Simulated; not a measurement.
BP: response to strain

Base system: BP in the zinc blende structure (space group F-43m, No. 216).

```
BP
1.0
    0.00000     2.27418     2.27418
    2.27418     0.00000     2.27418
    2.27418     2.27418     0.00000
B P
1 1
Cartesian
  0.00000   0.00000   0.00000
  1.13709   1.13709   1.13709
```

Cartesian axes are those of the cell as printed.

Strains are applied to the cell and any free atomic positions relax; under biaxial strain the out-of-plane vector relaxes too.

The values are results of PBE, PAW, 420 eV (spin-orbit coupling left out), not measurements.

Candidates:
(a) biaxial strain +2.08 %, plane normal [111], relaxed out of plane
(b) biaxial strain −0.83 %, plane normal [111], relaxed out of plane
(c) biaxial strain +1.67 %, plane normal [111], relaxed out of plane
(d) biaxial strain −1.25 %, plane normal [111], relaxed out of plane

Question: Order them by out-of-plane strain, highest first.

Answer: (d) biaxial strain −1.25 %, plane normal [111], relaxed out of plane (+0.25 %), (b) biaxial strain −0.83 %, plane normal [111], relaxed out of plane (+0.16 %), (c) biaxial strain +1.67 %, plane normal [111], relaxed out of plane (-0.30 %), (a) biaxial strain +2.08 %, plane normal [111], relaxed out of plane (-0.38 %)

Stability against distortions was not tested.
